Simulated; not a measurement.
Input:

```yaml
crystal:
  lattice:
    - [0.00000, 5.17899, 5.17899]
    - [5.21576, 0.00000, 5.17899]
    - [5.21576, 5.17899, 0.00000]
  atoms:
    - { symbol: Sn, position: [0.12500, 0.62500, 0.62500] }
    - { symbol: Sn, position: [0.62500, 0.62500, 0.12500] }
    - { symbol: Sn, position: [0.62500, 0.12500, 0.62500] }
    - { symbol: Sn, position: [0.62500, 0.62500, 0.62500] }
    - { symbol: S, position: [0.86906, 0.37771, 0.37771] }
    - { symbol: S, position: [0.87229, 0.87448, 0.38094] }
    - { symbol: S, position: [0.37771, 0.86906, 0.37552] }
    - { symbol: S, position: [0.87448, 0.87229, 0.87229] }
    - { symbol: S, position: [0.37552, 0.37771, 0.37771] }
    - { symbol: S, position: [0.87229, 0.38094, 0.87448] }
    - { symbol: S, position: [0.37771, 0.37552, 0.86906] }
    - { symbol: S, position: [0.38094, 0.87229, 0.87229] }
```

No spin polarisation.

Computed with PBEsol, PAW, 420 eV (spin-orbit coupling left out). Γ-centred 5×5×5 mesh, Fermi–Dirac width 0.05 eV.

Predict the gap character, band gap, smallest direct gap and pressure.

The gap character is indirect, S₀–Γ (20 % along) → Γ and the band gap comes out as 1.06 eV. The smallest direct gap comes out as 1.15 eV and the pressure (mean of the normal stresses, compression positive) is -0.28 GPa.

The cells carry an imposed strain or load. Stability against distortions was not tested. The cell was made from SnS$_{2}$ (space group Fd-3m, No. 227; a cell from a computed database, its experimental status unchecked) by this change: uniaxial strain ε_xx = +0.71 %.
